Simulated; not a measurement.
H on the 1x1 (111) surface of fcc Ag, one in a 2x1 cell, energies for each (14.9 Å²). Energies are against ½ H2(g), without zero-point or thermal terms; each row is named by its start.

Method: PBE (plane waves to 420 eV, PAW).

Model: 9-atom slab, 7.1 Å thick at the start under the adsorbate (thin: gaps and levels are the slab's own), 6x12x1 mesh, Fermi-Dirac 0.1 eV, dipole correction, 4 atoms held, the rest relaxed; each run with such symmetry as its start has; no spin, no spin-orbit, no U, no dispersion correction.

A negative adsorption energy means that the adsorbate is more stable on the surface than in its reference. Heights count from the host atoms within 0.3 Å of the top one.

```tsv
starting site	E_ads (eV)	height (Å)	nearest host atom (Å)	bonded to	Δ work function (eV)	lateral drift (Å)
top Ag	0.24	0.88	Ag 1.90	3 Ag	0.22	1.7
hollow Ag-Ag-Ag over Ag at depth 2.4 Å	0.24	0.87	Ag 1.90	3 Ag	?	0.0
hollow Ag-Ag-Ag over Ag at depth 4.7 Å	0.23	?	Ag 1.89	3 Ag	0.20	0.0
bridge Ag-Ag (span 2.9 Å)	0.23	0.88	Ag 1.89	3 Ag	0.20	0.8
```

Task: Fill in the missing entries.

Result: 
- hollow Ag-Ag-Ag over Ag at depth 2.4 Å, Δ work function (eV): 0.21
- hollow Ag-Ag-Ag over Ag at depth 4.7 Å, height (Å): 0.86
